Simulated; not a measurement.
PbTiO3 (tetragonal perovskite), cell Ti18Pb18O54, with the crystal as the starting point, above the temperature where the real material changes phase or loses its order [in the run: it stayed crystalline; mean temperature 1447 K (target 1440 K); density 6.86 g/cm³, volume +16 % from the start crystal's; under uneven stress (diagonal components 1.3 GPa apart); cell edges 0, +3, +14 % from the start crystal's; besides heat or pressure, so large a change may be the level's miss, or another phase or state], 1440 K. 24 frames were taken from MD with PBE and computed both with PBE and with ASE with the machine-learned potential CHGNet 0.3.0.

```yaml
plane_wave_cutoff: 420 eV
k-points: Γ only
Fermi-Dirac width: 0.124 eV
spin: not polarised; no spin-orbit coupling
```

Preparation at the same level, by Langevin dynamics: warm 0.06 ps from 2880 K down to 1440 K; settle 1.18 ps at 1440 K, volume free; hold 0.14 ps at 1440 K. A crystal that survives a few picoseconds in a small periodic cell needn't be the stable phase at this temperature. On the run's last frame a denser k-mesh moved the forces by 0.027 eV/Å rms, the static pressure by -0.04 GPa and the free energy by -2 meV/atom, which is about how far such values are converged. Warnings of the run: stress scf threshold loose, symmetry auto disabled.

Estimate the errors of the potential against DFT for these frames.


```
Property                                                           Value
--------------------------------------  --------------------------------
rms force component in DFT                                     1.17 eV/Å
rms force difference, CHGNet less DFT                         0.217 eV/Å
relative force difference                                           19 %
slope of CHGNet against DFT forces                                  0.95
rms difference of relative energies                         3.7 meV/atom
spread of DFT energies over the frames                     12.1 meV/atom
static pressure, CHGNet less DFT                               -0.39 GPa
force difference by element             O 0.180, Pb 0.248, Ti 0.277 eV/Å
```
Forces are off by 19 % of their rms size. The potential was trained on another code's PBE and PBE+U relaxation paths of database crystals (MPtrj), so part of the difference is that of settings: a denser k-mesh moves the DFT forces of one frame by 0.027 eV/Å rms and its pressure by -0.04 GPa.
